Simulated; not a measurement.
## ZnInGaO4, response to strain

The parent structure is an ordered model of ZnInGaO₄ (space group R3m, No. 160), with Ga and Zn in separate layers. In the real crystal (R-3m) they share the same sites at random.

```
ZnInGaO4
1.0
    1.65535     0.95571     8.58736
   -1.65535     0.95571     8.58736
    0.00000    -1.91143     8.58736
In Ga Zn O
1 1 1 4
Cartesian
  0.00000   0.00000  25.68298
  0.00000   0.00000   5.48474
  0.00000   0.00000  20.12680
  0.00000   0.00000   3.51683
  0.00000   0.00000  22.64419
  0.00000   0.00000   7.43569
  0.00000   0.00000  18.15710
```

Cartesian axes are those of the cell as printed.

Strains are applied to the cell and any free atomic positions relax; under biaxial strain the out-of-plane vector relaxes too.

Method: plane-wave PAW DFT at the r2SCAN level (unnamed code 500 eV), no spin-orbit coupling.

Notes on the quantities. energy relative to the base: free energy F; pressure: mean of the normal stresses, compression positive.

| change | energy relative to the base | width of the top valence band | volume per atom | pressure | band gap |
|---|---|---|---|---|---|
| base | 0 meV/atom | 0.55 eV | 11.64 Å³ | 0.00 GPa | 1.77 eV |
| biaxial strain +0.38 %, plane normal [001], relaxed out of plane | +0.3 meV/atom | 0.53 eV | 11.69 Å³ | -0.72 GPa | 1.76 eV |
| biaxial strain +1.00 %, plane normal [001], relaxed out of plane | +2.0 meV/atom | 0.50 eV | 11.76 Å³ | -1.83 GPa | 1.76 eV |
| isotropic strain +0.84 % | +4.1 meV/atom | 0.51 eV | 11.94 Å³ | -4.28 GPa | 1.67 eV |

No phonon test of stability was made.
